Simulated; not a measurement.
Base system: Mg3Sb2 (space group P-3m1, No. 164).

```
CELL_PARAMETERS angstrom
      4.59592     0.00000     0.00000
     -2.29796     3.98019     0.00000
      0.00000     0.00000     7.27176
ATOMIC_POSITIONS crystal
  Sb 0.33333 0.66667 0.22580
  Sb 0.66667 0.33333 0.77420
  Mg 0.00000 0.00000 0.00000
  Mg 0.33333 0.66667 0.63235
  Mg 0.66667 0.33333 0.36765
```

Cartesian axes are those of the cell as printed.

Computed with Kohn–Sham DFT with the PBE functional, run with PAW and 420 eV plane waves, scalar-relativistic without spin-orbit coupling, earlier PAW set.

Strains are applied to the cell and any free atomic positions relax.

One change was made to it. Results:

```tsv
quantity	base	after
energy relative to the base (free energy F)	0 meV/atom	+84 meV/atom
band gap	0.15 eV	zero
```

Task: What was done to the base?
A. isotropic strain +5.68 %
B. isotropic strain +0.65 %
C. strain tensor (xx, yy, zz, yz, xz, xy) = (−1.20, +0.31, −0.76, +0.31, +0.84, +0.39) %
D. isotropic strain +2.12 %

Result: A, isotropic strain +5.68 %. For comparison, the band gap in the other runs: isotropic strain +0.65 % gives 0.13 eV; isotropic strain +2.12 % gives 0.09 eV; strain tensor (xx, yy, zz, yz, xz, xy) = (−1.20, +0.31, −0.76, +0.31, +0.84, +0.39) % gives 0.09 eV.

Spin-orbit coupling, missing from the scalar runs, can matter with Sb. Whether these cells are dynamically stable was not tested. The final runs are not spin-polarised. A zero or small gap of Mg3Sb2 can be the functional's error rather than a property of the material.
